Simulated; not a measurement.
Output of an unnamed-code run (abridged):

```
WARN output.stress: scf.convergence.dr2_threshold = 1e-7 eV (the SCF's general default) is looser than the 6e-10 eV advised for a printed stress (1e-10 eV for …
WARN output.stress: scf.exx.energy_threshold = 1e-6 eV is looser than the 6e-8 eV advised for a stress under a hybrid functional (1e-8 eV for each atom of the …
WARN dft: RAYON_NUM_THREADS=1 ignored (pool sized by the plan → 1); use --threads N
basis.fft_grid_basis auto: the FFT boxes are laid along the combinations [[1, 0, -1], [0, 1, -1], [0, 0, 1]] of the cell's own vectors, 4.678, 4.678 and 15.183 …
Pseudopotentials: kind: paw
Pseudopotential: Pb, paw, valence charge 14
Pseudopotential: I, paw, valence charge 17
Crystal: 6 atoms, lattice volume = 283.178 Å³
Basis set: ecut = 420 eV, 5539 PW (Γ), FFT grids on a1−a3, a2−a3, a3, exchange–correlation on 64×64×216 points (8 copies of the dense FFT grid, shifted against one another)
Bands: 58, of which v1, the nominal top of the filled ones, is band 48 counted from 1 (47 counted from 0)
Symmetry: 12 space group operations
Space group: R-3m (ITA 166), of the structure as read, at distance tolerance 6.6e-5 Å
k-points: 6 of 27
PAW frozen core: Pb, regenerated for the run's functional, and the local potential with it
PAW frozen core: I, regenerated for the run's functional, and the local potential with it
Initial density: superposition of atomic densities (neutral atoms: chi_scale 0, normalization atom), corrected by the library's trained network
Initial wavefunctions: pseudopotential atomic-orbital guess
Eigensolver: davidson
Functional: x = pbe(κ = 0.804, μ = 0.2195149727645171), c = pbe(β = 0.06672455060314922), warm-up for x = pbe(κ = 0.804, μ = 0.2195149727645171) + 0.25 (exact − pbe) at short range (hse, ω = 0.20786987370883472 Å⁻¹), c = pbe(β = [...]
   [... inner SCF lines left out ...]
SCF 1 stopped early in 4 iterations: F = -53868.477614 eV  dr2 = 1.11e-4
Functional: x = pbe(κ = 0.804, μ = 0.2195149727645171) + 0.25 (exact − pbe) at short range (hse, ω = 0.20786987370883472 Å⁻¹), c = pbe(β = 0.06672455060314922); HSE06 as pw.x's `hse` composes it (authors' and Libxc's form: `xc: wpbeh`)
Exchange kernel: α = 0.2500, screened, ω = 0.2079 Å⁻¹, Wigner–Seitz truncation, v(0) = 1020.9091 eV·Å³, q-mesh 3×3×3, nearest image of the exchange supercell L = 14.03 Å, pair-density grid 27×27×100, without the augmentation charges, whose exchange [...]
SCF 2 stopped early in 8 iterations: F = -53894.524755 eV  dr2 = 3.68e-6
hybrid outer 1: dexx = +1.584e-2 eV, tail = 5.11e-5 eV
Exchange kernel: α = 0.2500, screened, ω = 0.2079 Å⁻¹, Wigner–Seitz truncation, v(0) = 1020.9091 eV·Å³, q-mesh 3×3×3, nearest image of the exchange supercell L = 14.03 Å, pair-density grid 27×27×100, without the augmentation charges, whose exchange [...]
SCF 3 converged in 5 iterations: F = -53894.524287 eV  dr2 = 1.73e-9
hybrid outer 2: dexx = +6.533e-7 eV, tail = 2.54e-8 eV, Δε = 3.04e-3 eV (about 9.09e-5 eV left of the loop's levels), ΔF = 1.64e-2 eV/Å (tail 2.19e-3)
Exchange kernel: α = 0.2500, screened, ω = 0.2079 Å⁻¹, Wigner–Seitz truncation, v(0) = 1020.9091 eV·Å³, q-mesh 3×3×3, nearest image of the exchange supercell L = 14.03 Å, pair-density grid 27×27×100, without the augmentation charges, whose exchange [...]
SCF 4 converged in 2 iterations: F = -53894.524287 eV  dr2 = 1.39e-10
hybrid outer 3: dexx = +2.968e-10 eV, tail = 3.51e-10 eV, Δε = 1.98e-5 eV (about 4.23e-6 eV left of the loop's levels), ΔF = 2.50e-4 eV/Å (tail 1.94e-4)
solve of the band table under the exchange operator …
hybrid SCF converged: 3 outer / 15 inner (+4 warm-up), last move |dexx| = 2.97e-10 eV, tail = 3.51e-10 eV
Stability not checked (fock_operator)
Free energy (F): -53894.524287 eV
Frozen-core exchange: fock
Harris-Foulkes:  -53894.524287 eV  (|F-HF|=3.64e-11)
Internal energy: -53894.524287 eV  (E = F + TS)
E sigma→0 (E₀):  -53894.524287 eV
Fermi energy:    4.617852 eV
--- Per-component energies (eV) ---
  E_band       = -2058.032092
  E_kinetic    = 1321.856886
  E_local      = -11904.377891  (includes V_loc(G=0)·N_el)
  E_nonlocal   = 334.609333
  E_hartree    = 5745.516900
  E_xc         = -763.181677
  E_vxc        = -621.614406  (∫ρ·V_xc dr)
  E_exx        = -262.923359  (= α·E_x^exact, valence–valence)
  E_paw        = -40023.757246  (= ΣΔE_a)
  E_vpaw       = -2153.692883  (= ΣTr[D̂ρ^β])
  E_aug_tail   = 0.000091  (compensation charges beyond the density's cutoff)
  E_ewald      = -8341.499064
  E_core_change = -0.768260  (= ΣΔE_core)
  E_smearing   = -0.000000  (= −TS)
  E_closure    = -0.000001  (closes the sum)
  Σ components = -53894.524287   (vs F -53894.524287, Δ=0.00e0)
--- Forces (eV/Å), atoms counted from 1 ---
  atom   1  Pb     0.00000000    -0.00000000     0.00225236
  atom   2  Pb     0.00000000     0.00000000    -0.00225236
  atom   3  I      0.00000000     0.00000000    -0.21191377
  atom   4  I      0.00000000    -0.00000000     0.21191377
  atom   5  I      0.00000000     0.00000000    -0.21125989
  atom   6  I      0.00000000    -0.00000000     0.21125989
  max |Σ_I F_I| component: 5.78e-19 eV/Å
--- Stress (GPa, compression-positive) ---
       -0.638265       0.000000      -0.000000
        0.000000      -0.638265       0.000000
        0.000000       0.000000      -0.740333
  P = ⅓ Tr σ = -0.6723 GPa (-6.723 kbar)
  The stress holds the Pulay correction. Without it, at fixed plane waves, as pw.x and ABINIT print it: P = -0.6881 GPa
--- Band table (eV; the first three rows and the last of 6) ---
  k-point 0: bands = ["-42.9546", "-42.9546", "-42.9545", "-42.9545", "-42.9544", "-42.9544", "-42.9543", "-42.9543", "-42.9543", "-42.9543", "-42.9541", "-42.9540", "-42.9494", "-42.9494", "-42.9494", "-42.9494", "-42.9493", "-42.9493", "-42.9493", [...]
  k-point 1: bands = ["-42.9546", "-42.9546", "-42.9545", "-42.9545", "-42.9544", "-42.9544", "-42.9543", "-42.9543", "-42.9542", "-42.9542", "-42.9540", "-42.9540", "-42.9494", "-42.9494", "-42.9494", "-42.9493", "-42.9493", "-42.9493", "-42.9492", [...]
  k-point 2: bands = ["-42.9546", "-42.9546", "-42.9545", "-42.9545", "-42.9544", "-42.9544", "-42.9543", "-42.9543", "-42.9542", "-42.9542", "-42.9540", "-42.9540", "-42.9494", "-42.9494", "-42.9494", "-42.9493", "-42.9493", "-42.9493", "-42.9492", [...]
  k-point 5: bands = ["-42.9546", "-42.9546", "-42.9545", "-42.9545", "-42.9544", "-42.9544", "-42.9543", "-42.9543", "-42.9542", "-42.9542", "-42.9540", "-42.9540", "-42.9494", "-42.9494", "-42.9494", "-42.9493", "-42.9493", "-42.9493", "-42.9492", [...]
```

The structure:

```
CELL_PARAMETERS angstrom
      2.33913     1.35050    14.94032
     -2.33913     1.35050    14.94032
      0.00000    -2.70100    14.94032
ATOMIC_POSITIONS crystal
  Pb 0.58304 0.58304 0.58304
  Pb 0.41696 0.41696 0.41696
  I  0.12550 0.12550 0.12550
  I  0.87450 0.87450 0.87450
  I  0.29156 0.29156 0.29156
  I  0.70844 0.70844 0.70844
```

**Question.** What input produced this log?

**Answer.** Other spellings and defaults could give the same log, and not every line can be read from it. The input that was run (DFT, HSE06, plane waves, default PAW files made with PBE):

Unnamed-code input:
```yaml
# PbI2
crystal:
  lattice:
    - [2.33913100, 1.35049700, 14.94032400]
    - [-2.33913100, 1.35049700, 14.94032400]
    - [0.00000000, -2.70099600, 14.94032400]
  atoms:
    - { symbol: Pb, position: [0.58304000, 0.58304000, 0.58304000] }
    - { symbol: Pb, position: [0.41696000, 0.41696000, 0.41696000] }
    - { symbol: I, position: [0.12549700, 0.12549700, 0.12549700] }
    - { symbol: I, position: [0.87450300, 0.87450300, 0.87450300] }
    - { symbol: I, position: [0.29155700, 0.29155700, 0.29155700] }
    - { symbol: I, position: [0.70844300, 0.70844300, 0.70844300] }
basis:
  ecutwfc: 420.0 eV
kpoints:
  mp_grid:
    grid: [3, 3, 3]
hamiltonian:
  xc: hse06
  pseudopotentials:
    kind: paw
scf:
  occupations:
    method: gaussian
    width: 0.01 eV
output:
  forces: true
  eigenvalues: true
  stress: true
```

The starting cell comes from a database of computed structures (which also holds hypothetical and non-ambient phases and stackings), without a prior relaxation at this level. Its lattice was rescaled by a random factor within 2.5 % of one. Spin-orbit coupling is off. The unnamed code's pressure includes its estimate of the finite-basis (Pulay) stress.

The unnamed code is an electronic-structure program.
